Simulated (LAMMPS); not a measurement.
Chemical order in Pd (fcc) with 25 % of Pd sites Pt, bulk, by atom swaps with MD.

All values are model results, not measurements: classical MD, pair style eam, the elements' _u3.eam files (universal-3 set of Foiles, Baskes and Daw); code LAMMPS.

| T (K) | Warren-Cowley parameter Pd-Pt, first shell (negative: neighbours more often than at random; error set to 0.002 at least) | energy change |
|---|---|---|
| 380 | 0.145 ± 0.003 | -3 meV/atom |
| 560 | 0.094 ± 0.005 | -3 meV/atom |
| 940 | 0.046 ± 0.005 | -1 meV/atom |

Errors shown are sampling errors alone.
